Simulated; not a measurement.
**Short convergence ladders for ZrIr3 (Pm-3m, 4 atoms in the cell)**

```
ZrIr3
1.0
    3.97156     0.00000     0.00000
    0.00000     3.97156     0.00000
    0.00000     0.00000     3.97156
Zr Ir
1 3
Direct
  0.00000   0.00000   0.00000
  0.50000   0.50000   0.00000
  0.00000   0.50000   0.50000
  0.50000   0.00000   0.50000
```

Base method: LDA (PW92), default PAW files made with PBE (plane waves).

Base settings: basis.ecutwfc = 30.9 Ry; kpoints.mp_grid.grid = 8 8 8; hamiltonian.xc = lda; hamiltonian.pseudopotentials = {kind: paw} (the program's default PAW files); scf.occupations.method = fermi_dirac; scf.occupations.width = 0.0073 Ry.

Core times come from one kind of shared machine, to one figure; runs under 30 s give none.

**Zone-centre phonons against the cutoff**

In this ladder: phonons.method = dfpt.

The mesh stays at the base's, so the ladder's end is converged at best in this setting alone.

Frequencies are those of the unrelaxed cell, without the LO-TO term of polar crystals.

Only quantities that move along the ladder and can be compared are tabulated.

| basis.ecutwfc | highest zone-centre frequency (cm⁻¹) | lowest optical frequency (cm⁻¹) | core time / last (rough) |
|---|---|---|---|
| 15.4 Ry | 182.6 | 72.8 | 0.2 |
| 18.4 Ry | 216.6 | 142.6 | 0.3 |
| 21.7 Ry | 191.0 | 126.7 | 0.3 |
| 26.1 Ry | 189.1 | 124.3 | 0.5 |
| 30.9 Ry | 189.7 | 124.6 | 0.6 |
| 46.3 Ry | 189.8 | 124.5 | 1 |

Coarsest basis.ecutwfc that holds the highest zone-centre frequency within 1 cm⁻¹ of the last step, with all finer ones: 26.1 Ry; the step before is off by 1.3 cm⁻¹.

Coarsest basis.ecutwfc that holds the lowest optical frequency within 1 cm⁻¹ of the last step, with all finer ones: 26.1 Ry; the step before is off by 2.1 cm⁻¹.

**Zone-centre phonons against the mesh**

In this ladder: phonons.method = dfpt.

Frequencies are those of the unrelaxed cell, without the LO-TO term of polar crystals.

Only quantities that move along the ladder and can be compared are tabulated.

```csv
kpoints.mp_grid.grid,highest zone-centre frequency (cm⁻¹),lowest optical frequency (cm⁻¹),core time / last (rough)
2 2 2,146.8,-29.6,–
3 3 3,200.2,142.8,–
4 4 4,193.0,108.3,–
7 7 7,190.6,124.5,0.04
10 10 10,190.9,126.9,0.1
15 15 15,190.6,126.4,0.5
19 19 19,190.7,126.5,1
```

Coarsest kpoints.mp_grid.grid that holds the highest zone-centre frequency within 2 cm⁻¹ of the last step, with all finer ones: 7 7 7, at about 0.04 of the last step's time; the step before is off by 2.3 cm⁻¹.

Coarsest kpoints.mp_grid.grid that holds the lowest optical frequency within 1 cm⁻¹ of the last step, with all finer ones: 10 10 10, at about 0.1 of the last step's time; the step before is off by 2.0 cm⁻¹.

On the base run: the starting cell comes from a database of computed structures (which also holds hypothetical and non-ambient phases and stackings), without a prior relaxation at this level. Its lattice was rescaled by up to half a per cent. Spin polarisation is off. In the base run, with a pressure of about -13 GPa the cell is away from its equilibrium volume at this level.

Keys are those of the program.
